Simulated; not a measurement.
The starting structures come from a database of crystals and need not be the phases stable at ambient conditions.

 Where the default PAW files enter, the runs use the earlier of the program's two default sets.

By LDA and PBEsol, the system below comes out a metal.

Consider the following.

```yaml
crystal:
  lattice:
    - [4.68290, 0.00000, 0.00000]
    - [-2.34145, 4.05551, 0.00000]
    - [2.34145, 1.35184, 0.95589]
  atoms:
    - { symbol: Ag, position: [0.00000, 0.00000, 0.00000] }
```

Space group of this cell: Im-3m, bcc (W type). The cell is taken as given; by PBEsol its mean pressure is -7.3 GPa.

The current runs along the normal of the first two printed vectors, the (111) plane. All runs by the program, plane waves and PAW, without spin-orbit coupling; the base is PBEsol.

```
run                                                      mean pressure (GPa)  G/A, both spins (10¹⁵ S/m²)
-------------------------------------------------------  -------------------  ---------------------------
base                                                                    -7.3                         0.90
all lengths scaled by 0.98                                              -2.0                         0.93
all lengths scaled by 1.02                                             -10.8                   (withheld)
lda in place of pbesol                                                 -11.5                         0.90
lengths across the current scaled by 0.98, ions clamped                 -3.9                   (withheld)
lengths along the current scaled by 1.03, ions clamped                  -9.1                   (withheld)
```

Question: Fill in the missing entries.

Answer: 
- all lengths scaled by 1.02, G/A, both spins (10¹⁵ S/m²): 0.85
- lengths across the current scaled by 0.98, ions clamped, G/A, both spins (10¹⁵ S/m²): 0.92
- lengths along the current scaled by 1.03, ions clamped, G/A, both spins (10¹⁵ S/m²): 0.88
